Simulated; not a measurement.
Functionals compared on O on the 1x1 (0001) surface of hexagonal WC (cut with top plane W), one in a 2x2 cell, started at the site 'over C at depth 1.4 Å', in the program (plane waves, PAW). The structure was relaxed with PBE; the other rows are single points on it, each with its references at the same level. Cutoff 420 eV (500 eV for r2SCAN).

Host crystal: hexagonal WC, a metal or without a clear band gap (PBE).

Slab: 29 atoms, 8.4 Å thick at the start under the adsorbate (thin: gaps and levels are the slab's own); k 6x6x1, smearing 0.1 eV, dipole-corrected; 12 atoms held, the rest relaxed; symmetry of the start imposed; no spin, no spin-orbit, no U, no dispersion correction. At the end it is bonded to 3 W. In PBE it is, or lies within 0.03 eV of, the lowest of the starts that converged. These notes are the PBE run's. Adsorption energies are against ½ O2(g). A negative adsorption energy means that the adsorbate is more stable on the surface than in its reference.

```tsv
functional	adsorption energy (eV)	work function of the top face (eV)	change of the work function (eV)	rough cost of the single point
PBE	-4.55	5.04	0.14	–
RPBE	-4.25	4.90	0.12	about 90 core-seconds (a rough figure)
r2SCAN	(withheld)	(withheld)	(withheld)	roughly 2.9 core-minutes
```

**Question.** Some entries are withheld; supply them.

**Answer.** 
- r2SCAN, adsorption energy (eV): -4.80
- r2SCAN, work function of the top face (eV): 5.16
- r2SCAN, change of the work function (eV): 0.09

The program is a quantum-chemistry and plane-wave code.
